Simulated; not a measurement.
A set of related cells and their band gap.

Cell A: B (diamond, Fd-3m), 2 atoms in the cell; this is a structure built by hand that this text hasn't matched to a measured one, k-point mesh 16×16×16 on the run's own vectors.
```
CELL_PARAMETERS angstrom
      0.00000     2.02585     2.02585
      2.02585     0.00000     2.02585
      2.02585     2.02585     0.00000
ATOMIC_POSITIONS crystal
  B  0.50000 0.50000 0.50000
  B  0.75000 0.75000 0.75000
```

Cell B: C (diamond, Fd-3m), 2 atoms in the cell, k-point mesh 16×16×16 on the run's own vectors.
```yaml
crystal:
  lattice:
    - [0.00000, 1.78581, 1.78581]
    - [1.78581, 0.00000, 1.78581]
    - [1.78581, 1.78581, 0.00000]
  atoms:
    - { symbol: C, position: [0.25000, 0.25000, 0.25000] }
    - { symbol: C, position: [0.00000, 0.00000, 0.00000] }
```

All numbers come from an electronic-structure code, plane waves with PAW, its PAW set soft_1, cutoff 420 eV, 500 eV for r2SCAN. The structures are at rest with PBE; other levels are single points on them. Neutral cells; Fermi-Dirac smearing of at most 0.05 eV in the solids, energies taken to zero width. The lattices are those relaxed with PBE, so at other levels the solids can be strained, which adds to the spread. A dispersion term ran beside these levels; it doesn't touch the electrons. Gaps are highest filled to lowest empty Kohn-Sham level on the run's k-point mesh, states of defects and surfaces included; edges off the mesh make the true gap smaller, and under 0.08 eV counts as none.

Task: Predict the band gap (eV) of each cell with PBE.

Result: 
```
system              PBE
------  ---------------
A                  none
B       4.13 (indirect)
```

With PBE the value of B exceeds that of A by 4.13 eV.

Task: Does the picture change with the functional?

Result: 
```json
[
 {"cell": "A", "r2SCAN": "none"},
 {"cell": "B", "r2SCAN": "4.34 (indirect)"}
]
```

With r2SCAN the value of B exceeds that of A by 4.34 eV.
